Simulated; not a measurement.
Base system: Au in the fcc (Cu type) structure (space group Fm-3m, No. 225; a = 4.0477 Å; relaxed with 0.1 eV smearing). Axes: x, y, z lie along the cube axes.

All numbers come from LDA (PAW; 420 eV plane waves; no spin-orbit coupling).

Before the change:

| Property | Result |
|---|---|
| Shortest interatomic distance | 2.862 Å |

One thing is altered: compressive biaxial strain of 2.50 % in the plane normal to [001], as in epitaxy on a mismatched substrate; the out-of-plane cell vector and the atoms relax.

Problem. Predict the new energy relative to the base.

Solution. The energy grows by 6.9 meV/atom.

Problem. Estimate the effect on the ratio −ε⊥/ε∥.

Solution. The ratio −ε⊥/ε∥ comes out as 1.72.

Whether these cells are dynamically stable was not tested.
